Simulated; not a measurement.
Effect of strain tensor (xx, yy, zz, yz, xz, xy) = (+1.04, +0.86, +3.71, +1.24, −0.52, +1.80) % on CdSe

The reference is CdSe in the zinc blende structure (space group F-43m, No. 216; a = 6.082 Å). Axes: x, y, z lie along the cube axes.

Now apply this change: strain tensor (xx, yy, zz, yz, xz, xy) = (+1.04, +0.86, +3.71, +1.24, −0.52, +1.80) %; the atoms relax in the strained cell.

Level of theory: PBEsol (PAW, no spin-orbit coupling). Settings: 9×9×9 k-points, 0.05 eV Fermi–Dirac smearing.

Space group: P1 (No. 1) (base F-43m (No. 216))
Energy relative to the base (free energy F): +18 meV/atom
Pressure (mean of the normal stresses, compression positive): -2.54 GPa (base 0.00 GPa)
Band gap: 0.27 eV at Γ (base 0.48 eV, also at Γ)
Stress (xx, yy, zz, yz, xz, xy; compression positive): (-2.37, -2.34, -2.93, -0.56, 0.22, -0.84) GPa

Final structure:

```yaml
crystal:
  lattice:
    - [0.03908, 3.10476, 3.19143]
    - [3.05687, 0.09244, 3.13806]
    - [3.12727, 3.12179, 0.02205]
  atoms:
    - { symbol: Se, position: [0.74989, 0.75626, 0.74808] }
    - { symbol: Cd, position: [0.00011, 0.99374, 0.00192] }
```

Whether these cells are dynamically stable was not tested. A zero or small gap of CdSe under strain tensor (xx, yy, zz, yz, xz, xy) = (+1.04, +0.86, +3.71, +1.24, −0.52, +1.80) % can be the functional's error rather than a property of the material.
